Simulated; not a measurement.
**Mg: element substitutions**

The parent structure is Mg in the hcp (Mg type) structure (space group P6_3/mmc, No. 194; a = 3.166 Å, c = 5.188 Å).

Each row replaces one element on all its sites; cell and atoms are relaxed.

Calculations: PBEsol (plane waves to 420 eV, PAW, scalar-relativistic without spin-orbit coupling), earlier PAW set.

| case | density | c/a ratio | shortest interatomic distance |
|---|---|---|---|
| base | 1.79 g/cm³ | 1.639 | 3.166 Å |
| Mg → Be | 1.91 g/cm³ | 1.574 | 2.203 Å |
| Mg → Sr | 2.78 g/cm³ | 1.643 | 4.190 Å |
| Mg → Ca | 1.63 g/cm³ | 1.651 | 3.849 Å |
| Mg → Ba | 3.94 g/cm³ | 1.635 | 4.341 Å |

No phonon test of stability was made. As relaxed here, Ba is a hypothetical phase, not in the database extracts checked. This is not the structure that Sr has at room temperature and ambient pressure. This is not the structure that Ca has at room temperature and ambient pressure.

The program is a code for electronic structure.
